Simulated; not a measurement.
The parent structure is HfC in the rock salt structure (space group Fm-3m, No. 225; relaxed with 0.1 eV smearing).

```
HfC
1.0
    0.00000     2.32568     2.32568
    2.32568     0.00000     2.32568
    2.32568     2.32568     0.00000
C Hf
1 1
Direct
  0.00000   0.00000   0.00000
  0.50000   0.50000   0.50000
```

Cartesian axes are those of the cell as printed.

The values are results of DFT with PBE, PAW potentials and a 420 eV plane-wave cutoff, no SOC, not measurements.

One change was made to it. Results:

The band gap stays zero; the energy grows by 9.7 meV/atom; the space group changes from Fm-3m (No. 225) to P-1 (No. 2); the pressure goes from zero to -6.1 GPa.

Task: What was done to the base?
(A) strain tensor (xx, yy, zz, yz, xz, xy) = (−0.69, −2.06, +1.08, +0.38, +0.38, +0.41) %
(B) isotropic strain −4.59 %
(C) strain tensor (xx, yy, zz, yz, xz, xy) = (+0.25, +0.96, +1.57, +0.41, −0.54, +0.41) %

Result: C, strain tensor (xx, yy, zz, yz, xz, xy) = (+0.25, +0.96, +1.57, +0.41, −0.54, +0.41) %. For comparison, the energy relative to the base in the other runs: strain tensor (xx, yy, zz, yz, xz, xy) = (−0.69, −2.06, +1.08, +0.38, +0.38, +0.41) % gives +12 meV/atom; isotropic strain −4.59 % gives +200 meV/atom.

The strained cells were held fixed.
